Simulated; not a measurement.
Strongest site found for several adsorbates on fcc Al (111).

These are PBE (plane waves to 420 eV, PAW) values and carry that method's errors.

Counted are starts at which the adsorbate stayed whole and on top. Thin slabs; no dispersion, zero-point or thermal terms; negative values mean binding.

```csv
"adsorbate, area an adsorbate",reference,bonded to,E_ads (eV),shortest bond to the host (Å)
"Ag, 28 Å²",an atom of fcc Ag,3 Al,0.45,2.62
"Si, 28 Å²",an atom of silicon,3 Al,(withheld),2.46
"Cl, 7 Å²",½ Cl2(g),3 Al,(withheld),2.42
"Au, 28 Å²",an atom of fcc Au,3 Al,(withheld),2.53
"N, 14 Å²",½ N2(g),3 Al,-1.14,1.79
"NH3, 28 Å²",NH3(g),Al,-0.45,(withheld)
"Cu, 28 Å²",an atom of fcc Cu,3 Al,0.77,2.42
```

**Question.** Fill in the missing entries.

**Answer.** 
- Si, 28 Å², E_ads (eV): 0.63
- Cl, 7 Å², E_ads (eV): -0.88
- Au, 28 Å², E_ads (eV): -0.21
- NH3, 28 Å², shortest bond to the host (Å): 2.13
